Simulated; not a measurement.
Band offsets of InP less GaAs at a (001) junction, both in the zinc blende type on the lattice of GaAs, plain interfaces, from a 6/4 superlattice relaxed at PBE. r2SCAN ran on that geometry too. HSE06 ran only on the two bulk crystals (InP strained to GaAs), at their PBE geometries and on coarser meshes; the line-up across the junction is kept from PBE.

Values marked by level come from PBE (plane waves to 420 eV, PAW); r2SCAN (plane waves to 500 eV, PAW); HSE06 (plane waves to 420 eV, PAW). Geometries and values that name no level are of the first. No spin–orbit coupling; PBE gaps are too small against experiment. Its k-point mesh 8×8×1, Fermi–Dirac width 0.01 eV. HSE06 ran on meshes of its own (5×5×4, 5×5×3); its edges and gaps are taken over the mesh and over extra points off it, mostly where PBE has its edges.

```csv
level,valence offset (eV),conduction offset (eV),alignment
PBE,-0.13,+0.21,type I
r2SCAN,-0.14,+0.16,type I
"HSE06 edges, PBE line-up",(withheld),(withheld),(withheld)
```

### Question
Fill in the missing entries.

### Answer

- HSE06 edges, PBE line-up, valence offset (eV): -0.15
- HSE06 edges, PBE line-up, conduction offset (eV): +0.11
- HSE06 edges, PBE line-up, alignment: type I

Against the last row, PBE's valence offset differs by +0.02 eV and its conduction offset by +0.10 eV (PBE less that row).
